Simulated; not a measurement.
For GeS2 (I-42d, No. 122, 6 atoms in the cell; start mp-7582), PBE (plane waves, PAW) gives:

| Quantity | Result |
|---|---|
| equilibrium lattice constant a | 5.802 Å |
| lattice parameter c | 9.098 Å |

**Question.** What does PBE-D4 (plane waves, PAW) give for the same quantities?

**Answer.** 
- lattice constant a: 5.430 Å (drops by 6.4 %)
- lattice parameter c: 9.317 Å (grows by 2.4 %)

Changes are worked out from the printed values.

Unless a cell is named, each level is at its own relaxed cell (PBE 25.52, PBE-D4 22.89 Å³/atom).

Caveats: the relaxation could not lower the start's symmetry, so the cell can be a saddle point above a distorted one (PBE, PBE-D4). The program's density-functional and Hartree–Fock values are scalar-relativistic unless marked +SOC, with PAW data made under PBE.

A start named mp-… is a Materials Project structure, which need not be a measured phase.
